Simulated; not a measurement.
Li on the 1x1 (110) surface of bcc Ta, one in a 2x2 cell, energies for each (31.2 Å²). Energies are against an atom of bcc Li, without zero-point or thermal terms; each row is named by its start.

Level of theory: PBE (plane waves to 420 eV, PAW).

Problem. Which site binds most strongly?
A. bridge Ta-Ta (span 2.9 Å)
B. top Ta
C. bridge Ta-Ta (span 3.3 Å)

Solution. C, bridge Ta-Ta (span 3.3 Å). Adsorption energies: bridge Ta-Ta (span 3.3 Å) -0.70 eV; bridge Ta-Ta (span 2.9 Å) -0.64 eV; top Ta -0.52 eV.
